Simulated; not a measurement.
Input:

Host crystal: wurtzite ZnO, with a band gap (PBE, scalar-relativistic without spin-orbit coupling).

End structure of Cl on a O site (middle of the slab) in a 2x2 cell of the 1x1 (10-10) surface of wurtzite ZnO (cut with top plane O + Zn):

```yaml
crystal:
  lattice:
    - [6.55898, 0.00000, 0.00000]
    - [0.00000, 10.58758, 0.00000]
    - [0.00000, 0.00000, 28.50000]
  atoms:
    - { symbol: O, position: [0.25000, 0.18872, 0.33452] }
    - { symbol: O, position: [0.25000, 0.68872, 0.33452] }
    - { symbol: O, position: [0.75000, 0.18872, 0.33452] }
    - { symbol: O, position: [0.75000, 0.68872, 0.33452] }
    - { symbol: Zn, position: [0.25000, 0.51563, 0.34633] }
    - { symbol: Zn, position: [0.25000, 0.01563, 0.34633] }
    - { symbol: Zn, position: [0.75000, 0.51563, 0.34633] }
    - { symbol: Zn, position: [0.75000, 0.01563, 0.34633] }
    - { symbol: O, position: [0.99977, 0.43615, 0.36882] }
    - { symbol: O, position: [0.99991, 0.93546, 0.36813] }
    - { symbol: O, position: [0.50023, 0.43615, 0.36882] }
    - { symbol: O, position: [0.50009, 0.93546, 0.36813] }
    - { symbol: Zn, position: [0.00000, 0.24739, 0.36289] }
    - { symbol: Zn, position: [0.00000, 0.74739, 0.36289] }
    - { symbol: Zn, position: [0.50000, 0.24739, 0.36289] }
    - { symbol: Zn, position: [0.50000, 0.74739, 0.36289] }
    - { symbol: O, position: [0.99584, 0.18037, 0.43335] }
    - { symbol: O, position: [0.99964, 0.69253, 0.43489] }
    - { symbol: O, position: [0.50416, 0.18037, 0.43335] }
    - { symbol: O, position: [0.50036, 0.69253, 0.43489] }
    - { symbol: Zn, position: [0.96723, 0.51007, 0.43336] }
    - { symbol: Zn, position: [0.99594, 0.99001, 0.43677] }
    - { symbol: Zn, position: [0.53277, 0.51007, 0.43336] }
    - { symbol: Zn, position: [0.50406, 0.99001, 0.43677] }
    - { symbol: Cl, position: [0.25000, 0.43164, 0.47440] }
    - { symbol: O, position: [0.25000, 0.93809, 0.47070] }
    - { symbol: O, position: [0.75000, 0.43423, 0.47126] }
    - { symbol: O, position: [0.75000, 0.93637, 0.47125] }
    - { symbol: Zn, position: [0.25000, 0.20136, 0.46757] }
    - { symbol: Zn, position: [0.25000, 0.74645, 0.46962] }
    - { symbol: Zn, position: [0.75000, 0.24215, 0.46720] }
    - { symbol: Zn, position: [0.75000, 0.74873, 0.46980] }
    - { symbol: O, position: [0.25000, 0.18115, 0.53652] }
    - { symbol: O, position: [0.25000, 0.69067, 0.53802] }
    - { symbol: O, position: [0.75000, 0.18878, 0.53503] }
    - { symbol: O, position: [0.75000, 0.68462, 0.53612] }
    - { symbol: Zn, position: [0.25000, 0.51137, 0.55679] }
    - { symbol: Zn, position: [0.25000, 0.99002, 0.54013] }
    - { symbol: Zn, position: [0.75000, 0.49552, 0.53981] }
    - { symbol: Zn, position: [0.75000, 0.99885, 0.53852] }
    - { symbol: O, position: [0.99346, 0.43588, 0.57500] }
    - { symbol: O, position: [0.99657, 0.93778, 0.57175] }
    - { symbol: O, position: [0.50654, 0.43588, 0.57500] }
    - { symbol: O, position: [0.50343, 0.93778, 0.57175] }
    - { symbol: Zn, position: [0.00027, 0.24778, 0.56795] }
    - { symbol: Zn, position: [0.99414, 0.75099, 0.56946] }
    - { symbol: Zn, position: [0.49973, 0.24778, 0.56795] }
    - { symbol: Zn, position: [0.50586, 0.75099, 0.56946] }
    - { symbol: O, position: [0.99970, 0.18719, 0.63628] }
    - { symbol: O, position: [0.99844, 0.68625, 0.63781] }
    - { symbol: O, position: [0.50030, 0.18719, 0.63628] }
    - { symbol: O, position: [0.50156, 0.68625, 0.63781] }
    - { symbol: Zn, position: [0.99406, 0.49891, 0.64696] }
    - { symbol: Zn, position: [0.99955, 0.99894, 0.64221] }
    - { symbol: Zn, position: [0.50594, 0.49891, 0.64696] }
    - { symbol: Zn, position: [0.50045, 0.99894, 0.64221] }
    - { symbol: O, position: [0.25000, 0.43829, 0.67145] }
    - { symbol: O, position: [0.25000, 0.93963, 0.67002] }
    - { symbol: O, position: [0.75000, 0.43534, 0.67566] }
    - { symbol: O, position: [0.75000, 0.94160, 0.67119] }
    - { symbol: Zn, position: [0.25000, 0.26546, 0.65834] }
    - { symbol: Zn, position: [0.25000, 0.76605, 0.65917] }
    - { symbol: Zn, position: [0.75000, 0.26434, 0.65929] }
    - { symbol: Zn, position: [0.75000, 0.76834, 0.66011] }
```

Slab: 64 atoms, 9.4 Å thick at the start (thin: gaps and levels are the slab's own); k 3x2x1, smearing 0.01 eV, dipole-corrected; 12 atoms held, the rest relaxed; held to the start's symmetry, so lower structures may exist; spin-polarised, no spin-orbit, no U. The starting moment vanished.

### Question
What formation energy against ½ Cl2(g), ½ O2(g) does PBE give?

### Answer
2.12 eV

### Question
What change of the step from the bottom to the top vacuum level, against the clean slab does PBE give?

### Answer
0.15 eV
